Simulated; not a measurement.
Start of a relaxation of a one-dimensional La body, 1 atoms a period:

```
CELL_PARAMETERS angstrom
     11.00000     0.00000     0.00000
      0.00000    11.00000     0.00000
      0.00000     0.00000     3.37500
ATOMIC_POSITIONS crystal
  La 0.50000 0.50000 0.00000
```

Computed with PBE (plane waves to 420 eV, PAW). Mesh 1×1×90. No spin polarisation. It repeats along c; a and b span vacuum. A hypothetical model. Fermi–Dirac width 0.02 eV. Atoms and the period are free.

Problem. What does it relax into, and how much energy is released?

Solution. The free energy falls by 0.218 eV a period.

```
CELL_PARAMETERS angstrom
     11.00000     0.00000     0.00000
      0.00000    11.00000     0.00000
      0.00000     0.00000     2.95623
ATOMIC_POSITIONS crystal
  La 0.50000 0.50000 0.00000
```
